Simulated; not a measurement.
Defect: interstitial H in silicon, charge state +1. Computed with PBE, PAW (plane waves to 420 eV).

64-site cell at the relaxed PBE lattice, a 2×2×2 k-point mesh shifted by half a step, smearing 0.01 eV, spin-restricted, no finite-size correction. Energies are static. The charge state is imposed; whether it is stable for some Fermi level was not computed. Sites that were not tried may lie lower.

Barriers: single points on a 3×3×3 k-point mesh shifted by half a step at the bands' geometries.

Relaxed starting cell (atoms counted from 1):

```xyz
65
Lattice="10.9400 0.0000 0.0000 0.0000 10.9400 0.0000 0.0000 0.0000 10.9400" Properties=species:S:1:pos:R:3 pbc="T T T"
Si    -0.0062    -0.0022     2.7315
Si     0.0016     0.0032     8.2068
Si     0.0008     5.4727     2.7379
Si     0.0135     5.4806     8.2132
Si     5.4541    -0.0296     2.7046
Si     5.4808    -0.0062     8.2082
Si     5.4802     5.4735     2.7279
Si     5.4452     5.5308     8.2659
Si     1.3586     4.1113     1.3602
Si     1.3624     4.1063     6.8402
Si     1.3669     9.5742     1.3680
Si     1.3626     9.5674     6.8458
Si     6.8391     4.1060     1.3637
Si     7.0780     4.3414     7.0787
Si     6.8451     9.5645     1.3613
Si     6.8395     9.5699     6.8402
Si     0.0080     2.7319     0.0098
Si     0.0059     2.7375     5.4708
Si     0.0017     8.2093     0.0032
Si     0.0114     8.2197     5.4658
Si     5.4692     2.7371     0.0077
Si     5.2319     2.5017     5.2330
Si     5.4650     8.2168     0.0104
Si     5.4699     8.2139     5.4712
Si     1.3556     1.3634     4.0985
Si     1.3673     1.3703     9.5734
Si     1.3674     6.8402     4.1039
Si     1.3755     6.8457     9.5804
Si     6.8621     1.3098     4.0432
Si     6.8293     1.3688     9.5852
Si     6.8289     6.8482     4.1056
Si     6.8543     6.8711     9.6044
Si     2.7299    -0.0025    -0.0057
Si     2.7070    -0.0259     5.4558
Si     2.7364     5.4732     0.0030
Si     2.7258     5.4738     5.4804
Si     8.2062     0.0030     0.0034
Si     8.2058    -0.0056     5.4806
Si     8.2115     5.4802     0.0140
Si     8.2680     5.5346     5.4496
Si     4.0410     4.1317     4.0423
Si     4.1016     4.0965     9.5840
Si     4.0966     9.5634     4.0978
Si     4.1032     9.5753     9.5734
Si     9.5815     4.0971     4.1042
Si     9.6029     4.1234     9.6041
Si     9.5722     9.5759     4.1041
Si     9.5784     9.5826     9.5797
Si     2.7036     2.7191     2.7050
Si     2.7260     2.7476     8.2084
Si     2.7306     8.2010     2.7317
Si     2.7382     8.2068     8.2078
Si     8.2059     2.7472     2.7285
Si     8.2652     2.7094     8.2668
Si     8.2067     8.2064     2.7395
Si     8.2125     8.2203     8.2135
Si     4.0966     1.3627     1.3566
Si     4.0454     1.3130     6.8669
Si     4.1034     6.8397     1.3694
Si     4.1032     6.8483     6.8291
Si     9.5720     1.3705     1.3697
Si     9.5828     1.3689     6.8300
Si     9.5787     6.8452     1.3765
Si     9.6068     6.8744     6.8562
H      6.1713     3.4364     6.1246
```
Cell charge +1.

End state 1 differs by these moves (Å; atoms that move under 0.08 Å are left out):

| atom | element | Δx | Δy | Δz |
|---|---|---|---|---|
| 14 | Si | -0.48 | 0.00 | -0.48 |
| 22 | Si | 0.18 | 0.21 | 0.18 |
| 54 | Si | 0.18 | -0.21 | 0.18 |
| 65 | H | 1.38 | 0.00 | 1.38 |

Give the forward and backward barriers to end state 1 at the level PBE, PAW.

forward 0.42 eV, backward 0.42 eV; at the saddle point atom 65 has neighbours Si at 1.58, 2 Si at 2.00 Å. The program found a first-order saddle point.
